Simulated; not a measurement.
Unnamed-code run on a (100) slab of Pt (cut from a parent of space group no. 225; 6 atoms in the cell): self-consistent single point.

Method: LDA (PW92), PAW files made with PBE (plane waves; the unnamed code).

```xyz
6
Lattice="2.8167 0.0000 0.0000 -2.8167 2.8167 0.0000 0.0000 0.0000 25.8579" Properties=species:S:1:pos:R:3 pbc="T T T"
Pt     0.0000     0.0000     9.9716
Pt    -1.4083     1.4083     8.0000
Pt     0.0000     0.0000    13.9147
Pt    -1.4083     1.4083    11.9431
Pt     0.0000     0.0000    17.8579
Pt    -1.4083     1.4083    15.8863
```

Reference input (self-consistent single point, DFT, PBE, plane waves, PAW files): kpoints.mp_grid.grid = 9 9 1; hamiltonian.xc = pbe; hamiltonian.pseudopotentials = {kind: paw} (an earlier, softer set of the program's PAW files); scf.occupations.method = fermi_dirac; scf.occupations.width = 0.1 eV. This run's input differs from it in these lines:

Unnamed-code input:
```diff
@@ -17,3 +17,3 @@
 hamiltonian:
-  xc: pbe
+  xc: lda
   pseudopotentials:
```

Output, abridged:

```
SCF iter   1: F=—  HF=-73477.764228 eV  |F-HF|=—  |Δ(HF+E_count)|=         —  Δρ=6.54e-2  dr2=1.56e1  ethr=3.10e-3  ⟨swp⟩=7.7  Hψ=3913  notcnv=0  defer=3
all-band conjugate gradients solve this SCF's bands
preconditioner: auto → LDOS
SCF iter   2: F=—  HF=-73477.372859 eV  |F-HF|=—  |Δ(HF+E_count)|=   3.91e-1  Δρ=5.61e-2  dr2=8.16e0  ethr=3.10e-3  ⟨swp⟩=3.0  Hψ=2582  notcnv=0  defer=28
   [... lines left out ...]
SCF iter   9: F=—  HF=-73475.057871 eV  |F-HF|=—  |Δ(HF+E_count)|=   2.79e-4  Δρ=6.49e-5  dr2=1.92e-5  ethr=8.19e-8  ⟨swp⟩=2.3  Hψ=1434  notcnv=0  defer=37
SCF iter  10: F=—  HF=-73475.057869 eV  |F-HF|=—  |Δ(HF+E_count)|=   1.67e-6  Δρ=1.34e-5  dr2=4.80e-7  ethr=1.78e-8  ⟨swp⟩=2.3  Hψ=1645  notcnv=0  defer=37
SCF iter  11: F=—  HF=-73475.057869 eV  |F-HF|=—  |Δ(HF+E_count)|=   1.25e-7  Δρ=7.13e-6  dr2=1.70e-7  ethr=9.26e-11  ⟨swp⟩=14.5  Hψ=5066  notcnv=0
SCF iter  12: F=-73475.057869 eV  HF=-73475.057869 eV  |F-HF|=6.74e-9  |Δ(HF+E_count)|=   3.24e-8  Δρ=1.93e-6  dr2=1.34e-8  ethr=9.26e-11  ⟨swp⟩=5.9  Hψ=3414  notcnv=0
SCF 1 converged in 12 iterations: F = -73475.057869 eV  dr2 = 1.34e-8
Free energy (F): -73475.057869 eV
Internal energy: -73474.700342 eV  (E = F + TS)
E sigma→0 (E₀):  -73474.879106 eV
Entropy (-TS):   -0.357527 eV (-59.588 meV/atom)
Fermi energy:    6.713136 eV
--- Forces (eV/Å), atoms counted from 1 ---
  atom   1  Pt    -0.00000000     0.00000000    -0.26293650
  atom   2  Pt     0.00000000     0.00000000     1.04700515
  atom   3  Pt     0.00000000     0.00000000     0.07005324
  atom   4  Pt     0.00000000     0.00000000    -0.07005324
  atom   5  Pt     0.00000000     0.00000000    -1.04700515
  atom   6  Pt    -0.00000000     0.00000000     0.26293650
--- Stress (GPa, compression-positive) ---
      -10.366091       0.000000       0.000000
        0.000000     -10.366091       0.000000
        0.000000       0.000000      -6.739412
  P = ⅓ Tr σ = -9.1572 GPa (-91.572 kbar)
  The stress holds the Pulay correction. Without it, at fixed plane waves, as pw.x and ABINIT print it: P = -9.1765 GPa
```

The run converged in 12 iterations. Against the reference run the largest force goes from 0.286 to 1.047 eV/Å.

The starting cell comes from a database of computed structures (which also holds hypothetical and non-ambient phases and stackings), without a prior relaxation at this level. The slab is cut from that crystal, and its faces are unrelaxed. Its lattice was rescaled in the plane by a random factor within 2.5 % of one. Spin-orbit coupling is off. Spin polarisation is off. Forces in this geometry exceed 1 eV/Å.
